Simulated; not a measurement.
Consider Cu₃N (space group Pm-3m, No. 221; a = 3.8269 Å). Axes: x, y, z lie along the cube axes.

Calculations: Kohn–Sham DFT with the PBE functional, run with PAW and 420 eV plane waves, no SOC.

A first run, uniaxial strain ε_xx = +2.20 %, gives secant values C11 ≈ 210 GPa and C12 ≈ 51 GPa from its stress. A second run applies isotropic strain +0.96 %.

What does linear elasticity predict for the bulk modulus −ΔP/(ΔV/V₀) in the second run, and what does the run give?

Linear elasticity: (C11 + 2 C12)/3 ≈ 100 GPa. The run gives about 110 GPa. Both values are rounded to the nearest 10 GPa, and most of the apparent gap is rounding: linear elasticity and the run agree closely here.

No phonon test of stability was made. The final runs are not spin-polarised.
